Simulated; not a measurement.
Here is the system:

```yaml
crystal:
  lattice:
    - [0.04380, 2.18988, 2.18988]
    - [2.18988, 0.04380, 2.18988]
    - [2.23368, 2.23368, 0.00000]
  atoms:
    - { symbol: Si, position: [0.00186, 0.00186, 0.99814] }
    - { symbol: C, position: [0.24814, 0.24814, 0.25186] }
```

No spin polarisation.

Calculations: DFT with PBE, PAW potentials and a 420 eV plane-wave cutoff, scalar-relativistic without spin-orbit coupling. Settings: 13×13×13 k-points, 0.05 eV Fermi–Dirac smearing.

**Question.** Estimate the valence-band top at Γ (three highest levels, from the VBM).

**Answer.** 0.00, -0.21, -0.38 eV.

**Question.** What is the computed gap character?

**Answer.** Indirect, Γ → X.

The cells carry an imposed strain or load. Whether these cells are dynamically stable was not tested. The cell was made from SiC in the zinc blende structure (space group F-43m, No. 216) by this change: tensor shear ε_xy = +2.00 %.
